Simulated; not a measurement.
Start of a relaxation of Be 3C with intrinsic stacking, 8 layers (in a parent form that need not be the stable one):

```xyz
8
Lattice="2.2337 0.0000 0.0000 -1.1169 1.9345 0.0000 0.0000 0.0000 14.5906" Properties=species:S:1:pos:R:3 pbc="T T T"
Be     0.0000     0.0000     0.0000
Be     0.0000     1.2896     1.8238
Be     0.0000     2.5793     3.6477
Be     0.0000     0.0000     5.4715
Be     0.0000     1.2896     7.2953
Be     0.0000     2.5793     9.1191
Be     0.0000     0.0000    10.9430
Be     0.0000     1.2896    12.7668
```

The numbers are results of PBE (plane waves to 420 eV, PAW), not measurements. Spin–orbit coupling is left out. Its k-point mesh 27×27×6, Fermi–Dirac width 0.1 eV.

Held fixed: cell quantities a, b, gamma; free forces relaxed under 0.01 eV/Å.

What does it relax into, and how much energy is released?

The energy falls by 0.012 eV, and the end has space group P-3m1, which the start had and the run cannot lower.

```xyz
8
Lattice="2.2337 0.0000 0.0000 -1.1169 1.9345 0.0000 0.0000 0.0000 14.4826" Properties=species:S:1:pos:R:3 pbc="T T T"
Be     0.0000     0.0000    -0.0217
Be     0.0000     1.2896     1.7740
Be     0.0000     2.5793     3.5997
Be     0.0000     0.0000     5.4242
Be     0.0000     1.2896     7.2481
Be     0.0000     2.5793     9.0726
Be     0.0000     0.0000    10.8983
Be     0.0000     1.2896    12.6940
```
